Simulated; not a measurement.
## Response to strain in LiCl

Start from LiCl in the rock salt structure (space group Fm-3m, No. 225; a = 5.150 Å). Axes: x, y, z lie along the cube axes.

Strains are applied to the cell and any free atomic positions relax; under biaxial strain the out-of-plane vector relaxes too.

Level of theory: PBE, no SOC.

Notes on the quantities. in-plane stress: mean in-plane stress (compression positive).

```json
[
 {"variant": "base", "electron mass": "0.47 mₑ (at Γ)", "out-of-plane strain": "–", "in-plane stress": "–", "band gap": "6.26 eV"},
 {"variant": "biaxial strain −2.50 %, plane normal [111], relaxed out of plane", "electron mass": "0.44 mₑ out of plane, 0.49 mₑ in plane (at Γ)", "out-of-plane strain": "+1.17 %", "in-plane stress": "+2.0 GPa", "band gap": "6.39 eV"},
 {"variant": "biaxial strain −2.08 %, plane normal [111], relaxed out of plane", "electron mass": "0.45 mₑ out of plane, 0.48 mₑ in plane (at Γ)", "out-of-plane strain": "+0.97 %", "in-plane stress": "+1.7 GPa", "band gap": "6.37 eV"},
 {"variant": "biaxial strain −1.67 %, plane normal [111], relaxed out of plane", "electron mass": "0.45 mₑ out of plane, 0.48 mₑ in plane (at Γ)", "out-of-plane strain": "+0.79 %", "in-plane stress": "+1.3 GPa", "band gap": "6.35 eV"},
 {"variant": "biaxial strain −0.83 %, plane normal [111], relaxed out of plane", "electron mass": "0.47 mₑ (at Γ)", "out-of-plane strain": "+0.39 %", "in-plane stress": "+0.6 GPa", "band gap": "6.30 eV"},
 {"variant": "biaxial strain −0.42 %, plane normal [111], relaxed out of plane", "electron mass": "0.47 mₑ (at Γ)", "out-of-plane strain": "+0.21 %", "in-plane stress": "+0.3 GPa", "band gap": "6.28 eV"},
 {"variant": "biaxial strain +0.83 %, plane normal [111], relaxed out of plane", "electron mass": "0.47 mₑ (at Γ)", "out-of-plane strain": "-0.39 %", "in-plane stress": "-0.6 GPa", "band gap": "6.14 eV"},
 {"variant": "biaxial strain +1.25 %, plane normal [111], relaxed out of plane", "electron mass": "0.47 mₑ (at Γ)", "out-of-plane strain": "-0.59 %", "in-plane stress": "-0.9 GPa", "band gap": "6.08 eV"},
 {"variant": "biaxial strain +2.08 %, plane normal [111], relaxed out of plane", "electron mass": "0.48 mₑ out of plane, 0.46 mₑ in plane (at Γ)", "out-of-plane strain": "-0.97 %", "in-plane stress": "-1.4 GPa", "band gap": "5.97 eV"},
 {"variant": "biaxial strain +2.50 %, plane normal [111], relaxed out of plane", "electron mass": "0.49 mₑ out of plane, 0.46 mₑ in plane (at Γ)", "out-of-plane strain": "-1.17 %", "in-plane stress": "-1.6 GPa", "band gap": "5.91 eV"}
]
```

Masses are band curvatures over ±0.01 Å⁻¹ around the edge. Whether these cells are dynamically stable was not tested.
